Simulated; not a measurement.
The parent structure is ZrC in the rock salt structure (space group Fm-3m, No. 225; relaxed with 0.1 eV smearing).

```yaml
crystal:
  lattice:
    - [0.00000, 2.35441, 2.35441]
    - [2.35441, 0.00000, 2.35441]
    - [2.35441, 2.35441, 0.00000]
  atoms:
    - { symbol: Zr, position: [0.00000, 0.00000, 0.00000] }
    - { symbol: C, position: [0.50000, 0.50000, 0.50000] }
```

Cartesian axes are those of the cell as printed.

Calculations: DFT with PBE, PAW potentials and a 420 eV plane-wave cutoff, no SOC.

Strains are applied to the cell and any free atomic positions relax.

One change was made to it. Results:

```json
[
 {"quantity": "energy relative to the base (free energy F)", "base": "0 meV/atom", "after": "+7.0 meV/atom"},
 {"quantity": "pressure (mean of the normal stresses, compression positive)", "base": "0.0 GPa", "after": "-4.1 GPa"}
]
```

**Question.** Name the change that was made.
A) uniaxial strain ε_zz = +1.00 %
B) uniaxial strain ε_zz = +3.00 %
C) uniaxial strain ε_zz = +2.00 %
D) uniaxial strain ε_zz = −2.50 %

**Answer.** C, uniaxial strain ε_zz = +2.00 %. For comparison, the energy relative to the base in the other runs: uniaxial strain ε_zz = −2.50 % gives +13 meV/atom; uniaxial strain ε_zz = +1.00 % gives +1.8 meV/atom; uniaxial strain ε_zz = +3.00 % gives +15 meV/atom.

Stability against distortions was not tested. The final runs are not spin-polarised.
